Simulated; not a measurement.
SnS: pressure −2 GPa

Consider SnS in the GeS type structure (space group Pnma, No. 62; a = 11.184 Å, b = 3.957 Å, c = 4.443 Å; layered, stacked along the Cartesian x axis).

Modification: a negative pressure, −2 GPa.

The values are results of r2SCAN+rVV10, no spin-orbit coupling, earlier PAW set, not measurements. k-mesh 3×8×8 (Γ-centred); smearing 0.05 eV (Fermi–Dirac).

- Volume per atom: 27.25 Å³ (base 24.58 Å³)
- Density: 4.59 g/cm³ (base 5.09 g/cm³)
- Shortest interatomic distance: 2.639 Å (base 2.636 Å)
- Enthalpy H = E + PV relative to the base's energy: -0.32 eV/atom
- Band gap: 1.42 eV (base 1.02 eV)
- Width of the top valence band: 1.24 eV (base 1.72 eV)

Cost of the whole job for the changed cell (relaxation, final SCF and bands): about 17 core-minutes (a rough figure).

Load acts through the strain it causes; cell and atoms are relaxed under it. Stability against distortions was not tested.
